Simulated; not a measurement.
System: rock-salt TaC. Method: r²SCAN+rVV10 (PAW).

Input file:

Input:
```yaml
crystal:
  lattice:
    - [0.0, 2.2707047511, 2.2707047511]
    - [2.2707047511, 0.0, 2.2707047511]
    - [2.2707047511, 2.2707047511, 0.0]
  atoms:
    - { symbol: Ta, position: [0.0, 0.0, 0.0] }
    - { symbol: C, position: [0.5, 0.5, 0.5] }
basis:
  ecutwfc: 560
  ecutrho_ratio: 4
  xc_grid: 3
kpoints:
  mp_grid: { grid: [22, 22, 22] }
hamiltonian:
  xc: r2scan
  dispersion: rvv10
  pseudopotentials: { kind: paw }
scf:
  occupations: { method: fermi_dirac, width: 0.05 }
  convergence: { dr2_threshold: 0.0000000002 }
output:
  forces: true
  stress: true
  eigenvalues: true
```

The run printed, among other lines:

```
Crystal: 2 atoms, lattice volume = 23.416 Å³
Basis set: ecut = 560 eV, 725 PW (Γ), exchange–correlation on 75×75×75 points (27 copies of the dense FFT grid, shifted against one another)
Bands: 13, of which v1, the nominal top of the filled ones, is band 9 counted from 1 (8 counted from 0)
Symmetry: 48 space group operations
Space group: Fm-3m (ITA 225), of the structure as read, at distance tolerance 2.9e-5 Å
k-points: 328 of 10648
Functional: x = r2scan, c = r2scan + rvv10(b = 11.95, C = 0.0093); τ floored in thin density (d = 2e-4 eV/Å³)
SCF iter   1: F=—  HF=-10194.370192 eV  |F-HF|=—  |Δ(HF+E_count)|=         —  Δρ=6.89e-3  dr2=5.03e-3  dr2_τ=1.28e-1
SCF iter   2: F=—  HF=-10194.409672 eV  |F-HF|=—  |Δ(HF+E_count)|=   3.95e-2  Δρ=5.26e-3  dr2=4.15e-3  dr2_τ=2.48e-4
  ...
SCF iter   9: F=—  HF=-10194.411026 eV  |F-HF|=—  |Δ(HF+E_count)|=   5.12e-9  Δρ=9.16e-7  dr2=2.12e-10  dr2_τ=5.46e-12
SCF iter  10: F=-10194.411026 eV  HF=-10194.411026 eV  |F-HF|=3.64e-12  |Δ(HF+E_count)|=  1.26e-10  Δρ=1.16e-7  dr2=7.92e-13  dr2_τ=7.50e-13
SCF 1 converged in 10 iterations: F = -10194.411026 eV  dr2 = 7.92e-13
SCF converged after 10 iterations
Free energy (F): -10194.411026 eV
Internal energy: -10194.406572 eV  (E = F + TS)
E sigma→0 (E₀):  -10194.408799 eV
Fermi energy:    18.866432 eV
--- Forces (eV/Å), atoms counted from 1 ---
  atom   1  Ta    -0.00000000     0.00000000     0.00000000
  atom   2  C      0.00000000    -0.00000000    -0.00000000
--- Stress (GPa, compression-positive) ---
      -17.762986      -0.000000      -0.000000
        0.000000     -17.762986      -0.000000
        0.000000      -0.000000     -17.762986
  P = ⅓ Tr σ = -17.7630 GPa (-177.630 kbar)
```

The cell is one volume of an energy–volume scan, off the minimum.

The PAW data were made under PBE.

The program is a quantum-chemistry and plane-wave code.
